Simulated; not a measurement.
Data:

End structure of F on the unreconstructed (0001) surface of Nb2AlC (top plane Al), one in a 1x1 cell, started at the site 'hollow Al-Al-Al over Nb at depth 2.2 Å':

```xyz
10
Lattice="3.1176 0.0000 0.0000 -1.5588 2.6999 0.0000 0.0000 0.0000 33.0000" Properties=species:S:1:pos:R:3 pbc="T T T"
Al     0.0000     1.7999     9.5507
Nb     1.5588     0.9000    11.7779
C      0.0000     0.0000    13.0158
Nb     0.0000     1.7999    14.2514
Al     1.5588     0.9000    16.5012
Nb     0.0000     1.7999    18.7593
C      0.0000     0.0000    20.0028
Nb     1.5588     0.9000    21.2239
Al     0.0000     1.7999    23.4554
F      1.5588     0.9000    24.6811
```

Set-up: 10 atoms, 13.9 Å thick at the start under the adsorbate; mesh 10x10x1; 0.1 eV smearing; dipole correction on; 4 atoms held, the rest relaxed; held to the start's symmetry, so lower structures may exist; no spin, no spin-orbit, no U, no dispersion correction.

Negative values mean binding.

Task: Estimate the adsorption energy against ½ F2(g) that PBE returns for this input.

Result: -4.04 eV

Task: What change of the work function does PBE give?

Result: 0.43 eV
